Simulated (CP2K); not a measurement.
A relaxation of cell and atoms of CsBr (Pm-3m, 2 atoms in the cell) with CP2K.

Method of the run: PBE, GPW, DZVP-MOLOPT-SR-GTH basis, GTH-PBE potentials (GTH_POTENTIALS) (CP2K).

```
CELL_PARAMETERS angstrom
      4.33816     0.00000     0.00000
      0.00000     4.33816     0.00000
      0.00000     0.00000     4.33816
ATOMIC_POSITIONS crystal
  Cs 0.00000 0.00000 0.00000
  Br 0.50000 0.50000 0.50000
```

Reference input (self-consistent single point, DFT PBE, GPW, DZVP-MOLOPT-SR-GTH basis, GTH-PBE potentials (GTH_POTENTIALS)): CUTOFF = 500 Ry; REL_CUTOFF = 60 Ry; KPOINTS/SCHEME = MONKHORST-PACK 6 6 6; GAMMA_CENTERED = T; XC_FUNCTIONAL = PBE; Cs/BASIS_SET = DZVP-MOLOPT-SR-GTH-q9; Cs/POTENTIAL = GTH-PBE-q9; Br/BASIS_SET = DZVP-MOLOPT-SR-GTH-q7; Br/POTENTIAL = GTH-PBE-q7; METHOD = GPW; EPS_DEFAULT = 1e-11; NGRIDS = 5. This run's input differs from it in these lines:

```diff
@@ -2,3 +2,3 @@
   PROJECT bulk
-  RUN_TYPE ENERGY_FORCE
+  RUN_TYPE CELL_OPT
   PRINT_LEVEL LOW
@@ -14,2 +14,3 @@
       EPS_DEFAULT 1E-11
+      EXTRAPOLATION USE_GUESS
     &END QS
@@ -22,3 +23,3 @@
       SCF_GUESS ATOMIC
-      EPS_SCF 1E-6
+      EPS_SCF 1E-7
       MAX_SCF 100
@@ -84,2 +85,20 @@
 &END FORCE_EVAL
+&MOTION
+  &CELL_OPT
+    OPTIMIZER BFGS
+    MAX_ITER 60
+    MAX_FORCE 4E-4
+    RMS_FORCE 3E-4
+    EXTERNAL_PRESSURE [GPa] 0
+    PRESSURE_TOLERANCE [bar] 200
+  &END CELL_OPT
+  &PRINT
+    &CELL ON
+    &END CELL
+    &RESTART OFF
+    &END RESTART
+    &RESTART_HISTORY OFF
+    &END RESTART_HISTORY
+  &END PRINT
+&END MOTION
```

Output, abridged:

```
 SCF WAVEFUNCTION OPTIMIZATION

  Step     Update method      Time    Convergence         Total energy    Change
     1 NoMix/Diag. 0.30E+00      -     0.66243070       -33.7371234358 -3.37E+01
     2 Broy./Diag. 0.30E+00      -     0.03478303       -33.4415979840  2.96E-01
     3 Broy./Diag. 0.30E+00      -     0.10060593       -33.6080571786 -1.66E-01
     4 Broy./Diag. 0.30E+00      -     0.03070714       -33.7164132665 -1.08E-01
     5 Broy./Diag. 0.30E+00      -     0.01600002       -33.6814745049  3.49E-02
     6 Broy./Diag. 0.30E+00      -     0.00169137       -33.6856916876 -4.22E-03
   [... 5 lines left out ...]
    12 Broy./Diag. 0.30E+00      -     0.00000326       -33.6839611264 -1.07E-06
    13 Broy./Diag. 0.30E+00      -     0.00000014       -33.6839610036  1.23E-07
    14 Broy./Diag. 0.30E+00      -     0.00000022       -33.6839615249 -5.21E-07
    15 Broy./Diag. 0.30E+00      -     0.00000002       -33.6839615048  2.01E-08
  *** SCF run converged in    15 steps ***

  Overlap energy of the core charge distribution:               0.00000000000000
  Self energy of the core charge distribution:                -69.95950835992178
  Core Hamiltonian energy:                                     14.47681429339844
  Hartree energy:                                              27.66859915608787
  Exchange-correlation energy:                                 -5.86986659437804

  Total energy:                                               -33.68396150481351

 ENERGY| Total FORCE_EVAL ( QS ) energy [hartree]            -33.683961409813733

 FORCES| Atomic forces [hartree/bohr]
 FORCES|   Atom     x               y               z               |f|
 FORCES|      1  6.51869135E-13  6.50553088E-13  6.52396230E-13   1.12861576E-12
   [... lines left out ...]
  Total energy:                                               -33.68396623800483
 OPT| Pressure deviation [bar]                                   5443.8251089234
 OPT| Pressure tolerance [bar]                                    200.0000000000
 OPT| Pressure is converged                                                   NO
  Total energy:                                               -33.68415689311650
 OPT| Pressure deviation [bar]                                      0.1788702740
 OPT| Pressure tolerance [bar]                                    200.0000000000
 OPT| Pressure is converged                                                  YES
 ***                    GEOMETRY OPTIMIZATION COMPLETED                      ***
   [... lines left out ...]
  Core Hamiltonian energy:                                     14.45627550249601
  Hartree energy:                                              27.68139179200489
  Exchange-correlation energy:                                 -5.86231582769561

  Total energy:                                               -33.68415689311650

 ENERGY| Total FORCE_EVAL ( QS ) energy [hartree]            -33.684156893116501
```

The run converged. 

Summary of the result:
* **Free energy E − TS**: -916.5926 eV
* **Top of the valence band (on the code's own zero)**: 1.34 eV
* **Gap on the k-point mesh**: 4.30 eV
* **Pressure**: 0.00 GPa
* **Final cell**: a = b = c = 4.394 Å, α = β = γ = 90.00°
* **Final volume per atom**: 42.43 Å³
* **Relaxation steps**: 6

The starting cell comes from a database of computed structures (which also holds hypothetical and non-ambient phases and stackings), without a prior relaxation at this level. Its lattice was rescaled by a random factor within 2.5 % of one. Values carry the incompleteness of an atom-centred basis.

Cost on one core of a shared machine: roughly 4 min.
